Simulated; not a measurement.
Consider SnTe in the rock salt structure (space group Fm-3m, No. 225).

```
SnTe
1.0
    0.00000     3.14456     3.14456
    3.14456     0.00000     3.14456
    3.14456     3.14456     0.00000
Sn Te
1 1
Direct
  0.00000   0.00000   0.00000
  0.50000   0.50000   0.50000
```

Cartesian axes are those of the cell as printed.

All numbers come from Kohn–Sham DFT with the PBEsol functional, run with PAW and 420 eV plane waves, spin-orbit coupling left out.

For the base:

```
Property            Value
---------------  --------
Pressure          0.0 GPa
Volume per atom  31.09 Å³
```

The change: biaxial strain −3.00 %, plane normal [001], relaxed out of plane (Cartesian); in-plane vectors clamped, the third vector free. Symmetry keeps the atoms at their centred sites, so a polar off-centring, to which SnTe is prone, was not tried.

Q: What does the calculation give for the pressure after the change?

A: The pressure (mean of the normal stresses, compression positive) goes from zero to 3.3 GPa.

Q: Predict the new energy relative to the base.

A: The energy rises by 27 meV/atom.

Q: Predict the new volume per atom.

A: The volume per atom drops by 1.805 Å³ (31.09 Å³ → 29.29 Å³).

No phonon test of stability was made. All final runs are without spin polarisation.
